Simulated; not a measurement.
```
CELL_PARAMETERS angstrom
      4.37775     0.00000     0.00000
      0.00000     4.37775     0.00000
      0.00000     0.00000    41.99065
ATOMIC_POSITIONS crystal
  Ga 0.00000 0.00000 0.00069
  As 0.50000 0.00000 0.03260
  Ga 0.50000 0.50000 0.06447
  As 0.00000 0.50000 0.09633
  Ga 0.00000 0.00000 0.12824
  As 0.50000 0.00000 0.15987
  In 0.50000 0.50000 0.19682
  As 0.00000 0.50000 0.23355
  In 0.00000 0.00000 0.27031
  As 0.50000 0.00000 0.30708
  In 0.50000 0.50000 0.34385
  As 0.00000 0.50000 0.38063
  In 0.00000 0.00000 0.41740
  As 0.50000 0.00000 0.45417
  In 0.50000 0.50000 0.49093
  As 0.00000 0.50000 0.52770
  In 0.00000 0.00000 0.56447
  As 0.50000 0.00000 0.60123
  In 0.50000 0.50000 0.63800
  As 0.00000 0.50000 0.67477
  In 0.00000 0.00000 0.71154
  As 0.50000 0.00000 0.74831
  In 0.50000 0.50000 0.78508
  As 0.00000 0.50000 0.82185
  In 0.00000 0.00000 0.85862
  As 0.50000 0.00000 0.89539
  In 0.50000 0.50000 0.93212
  As 0.00000 0.50000 0.96906
```

These are PBE (plane waves to 420 eV, PAW) values and carry that method's errors. Spin–orbit coupling is left out; PBE gaps are too small against experiment. Its k-point mesh 7×7×1, Fermi–Dirac width 0.01 eV.

This cell holds two materials in layers. Name them, and give its gap.

A (001) superlattice of 3 double layers of GaAs and 11 of InAs (both in the zinc blende type), in-plane lattice that of InAs; the cell holds Ga3As14In11.
```
Quantity                                                                                 Value
-----------------------------------------------------------------------  ---------------------
strain of bulk GaAs held on this lattice, in plane and along the normal  +7.75 %, then -6.93 %
PBE gap of the superlattice over the mesh and listed points off it                     0.08 eV
```
